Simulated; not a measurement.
# Step by step: formation energy of SnPbO3 (R3c) from the elements

This concerns the formation energy of SnPbO3 (R3c) from the elements. Reaction: Sn (white tin) + Pb (fcc) + 3/2 O2 (gas) → SnPbO3 (R3c). The sign is products less reactants. The value is per atom of the solid.

SnPbO3 (R3c), 10 atoms in the cell; this is a structure built by hand that this text hasn't matched to a measured one. Conventional cell: a = b = 5.8200 Å, c = 14.1670 Å, α = β = 90.00°, γ = 120.00°. The in-plane constant a was held at 5.82 Å and not relaxed, so the formation energy includes any strain that this brings.

The program with PAW potentials; structures come from PBE+D3(BJ) relaxations, nuclei static, no net charge. The program runs with its default PAW set. Other levels take these structures. The lattices of tin and lead are those relaxed with PBE+D3(BJ), so at other levels the solids can be strained, which adds to the spread. The runs are scalar-relativistic, without spin-orbit coupling.

Total energies of the cells in eV, at zero smearing width. They compare only within one column; the weights balance every element.

```tsv
cell	atoms	weight	PBE+D3(BJ)	RPBE
SnPbO3 (R3c)	10	+1	-39267.08789	-39322.45507
Sn (white tin)	2	−1	-12049.10482	-12065.39602
Pb (fcc)	1	−2	-11906.81309	-11921.63707
O2 (gas)	2	−3	-1129.94420	-1133.88935
```

PBE+D3(BJ): (-39267.08789) − (-12049.10482) − 2 × (-11906.81309) − 3 × (-1129.94420) = -14.524 eV; dividing by 10 atoms gives -1.45 eV/atom.

RPBE: (-39322.45507) − (-12065.39602) − 2 × (-11921.63707) − 3 × (-1133.88935) = -12.117 eV; dividing by 10 atoms gives -1.21 eV/atom.

What follows from the PBE+D3(BJ) value: A formula unit of SnPbO3 has 5 atoms, so it forms with -1.4524 × 5 = -7.262 eV, or -700.7 kJ/mol at 96.485 kJ/mol per eV.
